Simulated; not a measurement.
## rutile SnO2 (0 0 1) on diamond (0 0 1) (film strained to the substrate, started from cuts of the bulks and a machine-learned relaxation; slabs C64 and Sn8O16, which can lie off the formulas)

A periodic stack without vacuum, rutile SnO2 (0 0 1) on diamond (0 0 1) (film strained to the substrate, started from cuts of the bulks and a machine-learned relaxation; slabs C64 and Sn8O16, which can lie off the formulas): substrate slab C64, film Sn8O16, surface cells [[2, 0], [2, 2]] and [[0, 1], [-1, 0]], film strained by +4.6 and +4.6 %, outermost planes C/C and OSn/OSn as cut, which need not be the usual terminations and can put a slab off its formula.

The start was prepared with a machine-learned potential, and the result is one local minimum, with the in-plane cell held and forces under 0.04 eV/Å; the film can end far from its bulk form.

Values marked by level come from PBE (plane waves to 420 eV, PAW); HSE06 (plane waves to 420 eV, PAW). Geometries and values that name no level are of the first. No spin–orbit coupling. Its k-point mesh 5×5×1, Fermi–Dirac width 0.05 eV. HSE06 ran on meshes of its own (9×9×9, 3×3×5); its edges and gaps are taken over the mesh and over extra points off it, mostly where PBE has its edges.

* **interface area**: 25.5 Å²
* **period**: 28.49 Å
* **heights between the nearest atoms of the two slabs at the two interfaces**: 1.34 and 1.30 Å
* **C–Sn contacts across the interfaces within 1.22 times the sum of covalent radii**: 2, mean 2.22 Å
* **C–O contacts across the interfaces within 1.22 times the sum of covalent radii**: 2, mean 1.39 Å
* **PBE gap of the stack on the mesh, by band count**: 0.29 eV
* **Fermi level over the substrate's valence edge (PBE)**: -0.09 eV
* **valence offset, film less substrate (PBE)**: -1.39 eV
* **conduction offset (PBE)**: -5.08 eV
* **valence offset, film less substrate (HSE06 edges on the PBE line-up)**: -2.10 eV
* **conduction offset (HSE06 edges on the PBE line-up)**: -5.31 eV
* **spin-polarised check at this geometry**: falls back to no moment
* **levels of the stack inside the substrate's PBE gap at the listed points (of the film's bands or of the interfaces)**: 13

```
CELL_PARAMETERS angstrom
      5.04403     0.00090     0.27447
      0.00115     5.05078    -0.03928
      0.05620     1.46522    28.52675
ATOMIC_POSITIONS crystal
  C  0.12238 0.94999 0.06539
  C  0.62933 0.95315 0.06393
  C  0.12151 0.44833 0.06444
  C  0.62573 0.45104 0.06432
  C  0.38182 0.06745 0.04207
  C  0.88695 0.87779 0.03522
  C  0.37997 0.34602 0.04183
  C  0.88154 0.53795 0.03325
  C  0.85320 0.18428 0.13010
  C  0.35450 0.18449 0.12828
  C  0.85457 0.68432 0.12734
  C  0.35481 0.68391 0.12866
  C  0.09772 0.19189 0.09815
  C  0.62992 0.19313 0.09769
  C  0.12632 0.69087 0.09643
  C  0.60325 0.69301 0.09603
  C  0.08447 0.91800 0.19119
  C  0.58424 0.91782 0.19123
  C  0.08466 0.41977 0.19127
  C  0.58439 0.41963 0.19134
  C  0.34445 0.92681 0.15978
  C  0.84396 0.92448 0.15996
  C  0.34501 0.42614 0.15986
  C  0.84407 0.42867 0.16005
  C  0.81463 0.15306 0.25391
  C  0.31466 0.15307 0.25384
  C  0.81457 0.65365 0.25395
  C  0.31457 0.65367 0.25401
  C  0.07422 0.16082 0.22249
  C  0.57496 0.16071 0.22253
  C  0.07502 0.66145 0.22266
  C  0.57394 0.66139 0.22269
  C  0.04481 0.88791 0.31692
  C  0.54457 0.88786 0.31695
  C  0.04519 0.38798 0.31625
  C  0.54457 0.38789 0.31629
  C  0.30464 0.89568 0.28547
  C  0.80466 0.89560 0.28549
  C  0.30478 0.39562 0.28503
  C  0.80476 0.39568 0.28507
  C  0.77532 0.12658 0.37909
  C  0.27437 0.12601 0.37941
  C  0.77532 0.61831 0.37913
  C  0.27477 0.61888 0.37945
  C  0.03504 0.13392 0.34790
  C  0.53460 0.13373 0.34797
  C  0.03518 0.62658 0.34793
  C  0.53468 0.62651 0.34798
  C  0.00113 0.85775 0.43838
  C  0.51131 0.85930 0.43798
  C  0.00396 0.35481 0.44614
  C  0.50375 0.35564 0.44578
  C  0.26526 0.86535 0.40880
  C  0.76624 0.86553 0.40794
  C  0.26397 0.36387 0.41308
  C  0.76453 0.36375 0.41299
  C  0.73805 0.00131 0.50440
  C  0.23915 0.98008 0.49712
  C  0.73301 0.68077 0.50216
  C  0.23826 0.70455 0.49704
  C  0.99300 0.08124 0.47457
  C  0.49853 0.08253 0.47439
  C  0.99123 0.61285 0.47496
  C  0.49741 0.61577 0.47365
  Sn 0.13625 0.23440 0.63525
  Sn 0.60106 0.66992 0.57768
  O  0.41007 0.90328 0.63334
  O  0.72421 0.06392 0.55146
  O  0.27144 0.43130 0.57831
  O  0.79746 0.52333 0.63475
  Sn 0.07710 0.20110 0.74552
  Sn 0.59544 0.71883 0.68910
  O  0.38831 0.89519 0.74485
  O  0.90771 0.02660 0.68771
  O  0.29256 0.40571 0.69151
  O  0.77282 0.51479 0.74491
  Sn 0.04402 0.17685 0.85645
  Sn 0.56122 0.68787 0.80010
  O  0.34423 0.86263 0.85427
  O  0.86555 0.00119 0.80067
  O  0.25077 0.38066 0.80077
  O  0.73225 0.48561 0.85781
  Sn 0.02877 0.07640 0.96786
  Sn 0.50485 0.66471 0.91049
  O  0.35900 0.83114 0.96683
  O  0.83469 0.96159 0.91044
  O  0.22980 0.33005 0.91253
  O  0.88776 0.45635 0.98766
```
